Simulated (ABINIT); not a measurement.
```xyz
4
Lattice="1.5973 -2.7666 0.0000 1.5973 2.7666 0.0000 0.0000 0.0000 5.1211" Properties=species:S:1:pos:R:3 pbc="T T T"
Zn     1.5973    -0.9222     2.6096
Zn     1.5973     0.9222     0.0000
O      1.5973    -0.9222     4.5168
O      1.5973     0.9222     1.9563
```

Method of the run: PBE, PAW (JTH v2.0 PBE PAW) (plane waves; ABINIT 10.0.3).

The set-up and first iterations of an ABINIT log for ZnO (P3m1, 4 atoms in the cell):

```
 Symmetries : space group P3 m 1 (#156); Bravais hP (primitive hexag.)

 -outvars: echo values of preprocessed input variables --------
            acell      6.0368341562E+00  6.0368341562E+00  9.6775086245E+00 Bohr
             ecut      7.20000000E+01 Hartree
              ixc          11
         kptrlatt        3    0    0      0    3    0      0    0    2
          kptrlen      1.81105025E+01
            natom           4
            nband          24
            ngfft          48      48      75
          ngfftdg          72      72     108
             nkpt           6
            nstep          50
             nsym           6
           ntypat           2
           occopt           3
        pawecutdg      1.44000000E+02 Hartree
          pawovlp     -1.0000000000E+00
         pawxcdev           0
            rprim      5.0000000000E-01 -8.6602540380E-01  0.0000000000E+00
   [... lines left out ...]
                       3.3333333041E-01  6.6666666522E-01  3.8199999833E-01
            znucl       30.00000    8.00000

== DATASET  1 ==================================================================

 Exchange-correlation functional for the present dataset will be:
  GGA: Perdew-Burke-Ernzerhof functional - ixc=11
 Citation for XC functional:
  J.P.Perdew, K.Burke, M.Ernzerhof, PRL 77, 3865 (1996)

 Real(R)+Recip(G) space primitive vectors, cartesian coordinates (Bohr,Bohr^-1):
 R(1)=  3.0184171 -5.2280517  0.0000000  G(1)=  0.1656497 -0.0956379  0.0000000
 R(2)=  3.0184171  5.2280517  0.0000000  G(2)=  0.1656497  0.0956379  0.0000000
 R(3)=  0.0000000  0.0000000  9.6775086  G(3)=  0.0000000  0.0000000  0.1033324
 Unit cell volume ucvol=  3.0543070E+02 bohr^3
 Angles (23,13,12)=  9.00000000E+01  9.00000000E+01  1.20000000E+02 degrees

 Coarse grid specifications (used for wave-functions):

 getcut: wavevector=  0.0000  0.0000  0.0000  ngfft=  48  48  75
         ecut(hartree)=     72.000   => boxcut(ratio)=   2.00187

 Fine grid specifications (used for densities):

 getcut: wavevector=  0.0000  0.0000  0.0000  ngfft=  72  72 108
         ecut(hartree)=    144.000   => boxcut(ratio)=   2.06592

   9.24308564E+02                                ecore*ucvol(ha*bohr**3)

_setup2: Arith. and geom. avg. npw (full set) are    8916.722    8916.695
--- !BeginCycle
solver: {iscf: 17, nstep: 50, nline: 4, wfoptalg: 10, }
tolerances: {tolvrs: 1.00E-10, }
...

     iter   Etot(hartree)      deltaE(h)  residm     nres2
 ETOT  1  -142.62297370438    -1.426E+02 1.919E+02 2.013E+03
 ETOT  2  -165.86426697826    -2.324E+01 1.312E+01 1.465E+04
 ETOT  3  -161.24902508715     4.615E+00 3.853E+00 2.933E+03
 ETOT  4  -161.77705916115    -5.280E-01 9.495E-01 1.944E+03
 ETOT  5  -161.50990008710     2.672E-01 3.979E-01 1.218E+03
```

Question: How does the run end?

Answer: The run ended unconverged after 50 iterations. The total energy has settled by then, but the density residual stays above the tolerance that was set. The log goes on:

```
   [... 41 lines left out ...]
 ETOT 47  -160.97039050027    -3.865E-12 1.033E-04 9.323E-07
 ETOT 48  -160.97039050003     2.372E-10 2.920E-05 4.501E-07
 ETOT 49  -160.97039050027    -2.449E-10 9.498E-05 7.963E-07
 ETOT 50  -160.97039050043    -1.614E-10 2.643E-05 1.315E-06

 Cartesian components of stress tensor (hartree/bohr^3)
  sigma(1 1)= -4.33943950E-04  sigma(3 2)=  0.00000000E+00
  sigma(2 2)= -4.33943950E-04  sigma(3 1)=  0.00000000E+00
  sigma(3 3)= -4.97300350E-04  sigma(2 1)=  0.00000000E+00
 scprqt:  WARNING -
  nstep=   50 was not enough SCF cycles to converge;
  density residual=  1.315E-06 exceeds tolvrs=  1.000E-10

 ----iterations are completed or convergence reached----

 reduced coordinates (array xred) for    4 atoms
       0.666666663744      0.333333331883      0.509567997773
       0.333333330410      0.666666665216      0.000000000000
       0.666666663744      0.333333331883      0.881999996148
       0.333333330410      0.666666665216      0.381999998332
 cartesian forces (eV/Angstrom) at end:
    1     -0.00000000000000    -0.00000000000000    -0.64075293827895
    2     -0.00000000000000    -0.00000000000000     0.32004883378348
    3     -0.00000000000000    -0.00000000000000     0.31295379879001
    4     -0.00000000000000    -0.00000000000000     0.00775030570545
 frms,max,avg= 2.2564643E-01 6.4075294E-01   0.000E+00  0.000E+00  5.003E-05 e/A
 length scales=  6.036834156202  6.036834156202  9.677508624465 bohr
   [... lines left out ...]
 Fermi (or HOMO) energy (hartree) =   0.26877   Average Vxc (hartree)=  -0.38435
   [... lines left out ...]
local_psp           : -1.46833586456309E+02
internal            : -1.60970274957728E+02
'-kT*entropy'       : -3.83314796146528E-12
total_energy        : -1.60970274957732E+02
total_energy_eV     : -4.38022394192458E+03
...

-Cartesian components of stress tensor (GPa)         [Pressure=  1.3388E+01 GPa]
- sigma(1 1)= -1.27670696E+01  sigma(3 2)=  0.00000000E+00
- sigma(2 2)= -1.27670697E+01  sigma(3 1)=  0.00000000E+00
- sigma(3 3)= -1.46310790E+01  sigma(2 1)=  0.00000000E+00

 Calculation completed.
```

The starting cell has typed, rounded lattice constants, without a prior relaxation at this level. Its lattice was rescaled by up to half a per cent. One atom was moved a little off its site on purpose. For this run, on top of that: lattice scaled by 0.98.

The run was DFT, PBE, plane waves, PAW (JTH v2.0 PBE PAW). Main settings of its input:

| key | value |
|---|---|
| pseudos | [Zn.GGA_PBE-JTH.xml, O.GGA_PBE-JTH.xml] |
| ecut | 72 Ha |
| pawecutdg | 144 Ha |
| pawxcdev | 0 |
| ixc | 11 |
| occopt | 3 |
| tsmear | 0.02 eV |
| ngkpt | 3 3 2 |
| nshiftk | 1 |
| shiftk | 0 0 0 |
| potentials | JTH v2.0 PBE PAW |
| nband | 24 |
